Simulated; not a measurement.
A periodic model of amorphous Ge₁₂Sb₁₂Te₃₀Ga₃:

```yaml
crystal:
  lattice:
    - [12.16266, 0.04093, 0.70234]
    - [0.04093, 11.58494, -0.02295]
    - [0.70234, -0.02295, 12.10000]
  atoms:
    - { symbol: Ge, position: [0.87480, 0.72073, 0.66316] }
    - { symbol: Ge, position: [0.72914, 0.10382, 0.12913] }
    - { symbol: Ge, position: [0.64525, 0.65476, 0.88066] }
    - { symbol: Ge, position: [0.14441, 0.62948, 0.84017] }
    - { symbol: Ge, position: [0.13871, 0.31800, 0.23308] }
    - { symbol: Ge, position: [0.63255, 0.01686, 0.53450] }
    - { symbol: Ge, position: [0.38776, 0.32116, 0.64274] }
    - { symbol: Ge, position: [0.28206, 0.39088, 0.94808] }
    - { symbol: Ge, position: [0.41526, 0.55488, 0.62561] }
    - { symbol: Ge, position: [0.27757, 0.09713, 0.45045] }
    - { symbol: Ge, position: [0.55578, 0.38224, 0.34385] }
    - { symbol: Ge, position: [0.56857, 0.60862, 0.14828] }
    - { symbol: Sb, position: [0.81851, 0.72784, 0.44164] }
    - { symbol: Sb, position: [0.78439, 0.66067, 0.16230] }
    - { symbol: Sb, position: [0.89664, 0.04035, 0.45571] }
    - { symbol: Sb, position: [0.99281, 0.15522, 0.95056] }
    - { symbol: Sb, position: [0.05570, 0.66111, 0.15495] }
    - { symbol: Sb, position: [0.17148, 0.10957, 0.77345] }
    - { symbol: Sb, position: [0.76239, 0.04752, 0.74016] }
    - { symbol: Sb, position: [0.88010, 0.48267, 0.44465] }
    - { symbol: Sb, position: [0.56622, 0.42823, 0.98264] }
    - { symbol: Sb, position: [0.20636, 0.83075, 0.52027] }
    - { symbol: Sb, position: [0.04872, 0.95633, 0.08050] }
    - { symbol: Sb, position: [0.62982, 0.30535, 0.68841] }
    - { symbol: Te, position: [0.51360, 0.25081, 0.16243] }
    - { symbol: Te, position: [0.66048, 0.81842, 0.71758] }
    - { symbol: Te, position: [0.09985, 0.52738, 0.34548] }
    - { symbol: Te, position: [0.33576, 0.32871, 0.43379] }
    - { symbol: Te, position: [0.33767, 0.43283, 0.16446] }
    - { symbol: Te, position: [0.64255, 0.54225, 0.63309] }
    - { symbol: Te, position: [0.41493, 0.79264, 0.60984] }
    - { symbol: Te, position: [0.25363, 0.06462, 0.13126] }
    - { symbol: Te, position: [0.13357, 0.61438, 0.61529] }
    - { symbol: Te, position: [0.85954, 0.64236, 0.92680] }
    - { symbol: Te, position: [0.28454, 0.71169, 0.13088] }
    - { symbol: Te, position: [0.97013, 0.93591, 0.66840] }
    - { symbol: Te, position: [0.19679, 0.86845, 0.86588] }
    - { symbol: Te, position: [0.50801, 0.65123, 0.36895] }
    - { symbol: Te, position: [0.07171, 0.41437, 0.03839] }
    - { symbol: Te, position: [0.36959, 0.58927, 0.85530] }
    - { symbol: Te, position: [0.50960, 0.08499, 0.89224] }
    - { symbol: Te, position: [0.88183, 0.28881, 0.73171] }
    - { symbol: Te, position: [0.83434, 0.96183, 0.95386] }
    - { symbol: Te, position: [0.40462, 0.07303, 0.62560] }
    - { symbol: Te, position: [0.77983, 0.32943, 0.97098] }
    - { symbol: Te, position: [0.68687, 0.23350, 0.46073] }
    - { symbol: Te, position: [0.92092, 0.14201, 0.22560] }
    - { symbol: Te, position: [0.02060, 0.83088, 0.34903] }
    - { symbol: Te, position: [0.56238, 0.81457, 0.04412] }
    - { symbol: Te, position: [0.17309, 0.36158, 0.73605] }
    - { symbol: Te, position: [0.02964, 0.23093, 0.51512] }
    - { symbol: Te, position: [0.43771, 0.99455, 0.29233] }
    - { symbol: Te, position: [0.81617, 0.42621, 0.22800] }
    - { symbol: Te, position: [0.66439, 0.93598, 0.31854] }
    - { symbol: Ga, position: [0.37175, 0.91293, 0.98244] }
    - { symbol: Ga, position: [0.33649, 0.78017, 0.33206] }
    - { symbol: Ga, position: [0.30714, 0.17391, 0.92772] }
```

These are PBE-D3(BJ), scalar-relativistic without spin-orbit coupling, PAW (unnamed code default set, large-core Te) (plane waves to 420 eV) values and carry that method's errors. Neutral PBE cell, which sets geometry, pressure and energy: sampling: a 2×2×2 Γ-centred mesh; Fermi-Dirac width 0.05 eV; collinear spin, started from a total moment of 1 μB.

Preparation: random packing, a CHGNet melt and quench, and a DFT relaxation. The hot cell started wider than the set density and was brought back towards it in steps. It is the lowest in DFT energy of 3 quenches. It is a model cell: composition and starting density were chosen by hand, and all elements were melted together. The geometry includes D3(BJ) dispersion. Its density started from a set value of 5.79 and ended at 6.22 g/cm³. The simulated quench (nominally 50 K/ps over its main leg) is rapid and tends to freeze in more defects than a deposited or slowly cooled glass has. One small periodic cell is one sample of the glass; other quenches scatter about these values. Volume and shape were free in the relaxation.

Task: Give the pressure and the spacing of the highest filled and lowest empty levels.

Result: 
The pressure on a 2×2×2 Γ-centred mesh is 1.6 kbar and the largest force and stress component on that mesh (the relaxation ran on one k-point at (1/4, 1/4, 1/4)) comes out as 0.22 eV/Å and 0.4 GPa. The gap on a 2×2×2 Γ-centred mesh (PBE) is closed and the net moment is 0.00 μB.

The levels at the Fermi energy are partly filled. The cell holds an odd number of electrons (567 in the valence), so without a net moment a band has to stay partly filled. A closed spacing in one fast-quenched cell at PBE doesn't show the material to be a metal.

Neighbours within Ge-Ge 2.85 Å, Ge-Sb 3.11 Å, Ge-Te 3.10 Å, Ge-Ga 2.90 Å, Sb-Sb 3.12 Å, Sb-Te 3.30 Å, Sb-Ga 3.13 Å, Te-Te 3.31 Å, Te-Ga 3.12 Å, Ga-Ga 2.93 Å count as bonded.
